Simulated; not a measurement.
Starting structure for the (010) surface of monoclinic ZrO2 in its 1x1 cell (cut with top plane 2 O, bottom plane 2 O), relaxed from an ideal cut (the real face may reconstruct), outermost plane spacing 0.07 Å in the ideal cut (one of several cuts of this face), with 2 O a cell over the bulk's ratio, from a spin-polarised start.

```
CELL_PARAMETERS angstrom
      5.18934     0.00000     0.00000
      0.90354     5.30241     0.00000
      0.00000     0.00000    27.00000
ATOMIC_POSITIONS crystal
  O  0.54900 0.47548 0.30455
  O  0.54900 0.97548 0.30717
  O  0.06496 0.64990 0.32067
  Zr 0.27576 0.28997 0.34590
  Zr 0.72424 0.71003 0.36290
  O  0.93504 0.35010 0.38812
  O  0.45100 0.02452 0.40162
  O  0.45100 0.52452 0.40424
  O  0.93504 0.85010 0.41774
  Zr 0.72424 0.21003 0.44296
  Zr 0.27576 0.78997 0.45997
  O  0.06496 0.14990 0.48519
  O  0.54900 0.47548 0.49869
  O  0.54900 0.97548 0.50131
  O  0.06496 0.64990 0.51481
  Zr 0.27576 0.28997 0.54003
  Zr 0.72424 0.71003 0.55704
  O  0.93504 0.35010 0.58226
  O  0.45100 0.02452 0.59576
  O  0.45100 0.52452 0.59838
  O  0.93504 0.85010 0.61187
  Zr 0.72424 0.21003 0.63710
  Zr 0.27576 0.78997 0.65410
  O  0.06496 0.14990 0.67933
  O  0.54900 0.47548 0.69283
  O  0.54900 0.97548 0.69545
```

Computed with PBE (plane waves to 420 eV, PAW).

Model: 26-atom slab, O18Zr8, 10.6 Å thick at the start, 5x5x1 mesh, Fermi-Dirac 0.025 eV, dipole correction, all atoms relaxed; held to the start's symmetry, so lower structures may exist; spin-polarised from one start with parallel moments (other orders not tried), no spin-orbit, no U.

Which atoms move most when this structure relaxes, how far, and what energy is gained?

the energy falls by 1.64 eV; like top atoms buckled by 0.4 Å. The run ends with a moment of 4.0 μB a cell. Moves over a fifth of the largest (Å, atoms counted from 1):

```json
[
 {"atom": "O2", "Δx": "-0.25", "Δy": "0.12", "Δz": "0.34"},
 {"atom": "O25", "Δx": "-0.25", "Δy": "0.12", "Δz": "-0.34"},
 {"atom": "O6", "Δx": "-0.09", "Δy": "-0.15", "Δz": "-0.16"},
 {"atom": "O21", "Δx": "-0.09", "Δy": "-0.15", "Δz": "0.16"},
 {"atom": "Zr4", "Δx": "0.09", "Δy": "0.20", "Δz": "0.07"},
 {"atom": "Zr23", "Δx": "0.09", "Δy": "0.20", "Δz": "-0.07"},
 {"atom": "Zr5", "Δx": "0.06", "Δy": "-0.03", "Δz": "-0.13"},
 {"atom": "O9", "Δx": "-0.01", "Δy": "-0.11", "Δz": "0.08"},
 {"atom": "O12", "Δx": "0.09", "Δy": "0.05", "Δz": "-0.10"},
 {"atom": "O15", "Δx": "0.09", "Δy": "0.05", "Δz": "0.10"},
 {"atom": "O18", "Δx": "-0.01", "Δy": "-0.11", "Δz": "-0.08"},
 {"atom": "Zr22", "Δx": "0.06", "Δy": "-0.03", "Δz": "0.13"},
 {"atom": "O1", "Δx": "0.00", "Δy": "0.10", "Δz": "0.05"},
 {"atom": "O26", "Δx": "0.00", "Δy": "0.10", "Δz": "-0.05"}
]
```

Path of the relaxation:

```
step  E − E_final (eV)  largest force component (eV/Å)
----  ----------------  ------------------------------
1                1.640                           1.925
2                0.528                           0.897
5                0.149                           0.325
6                0.100                           0.270
7                0.037                           0.154
8                0.009                           0.164
10               0.001                           0.046
11               0.000                           0.015
```
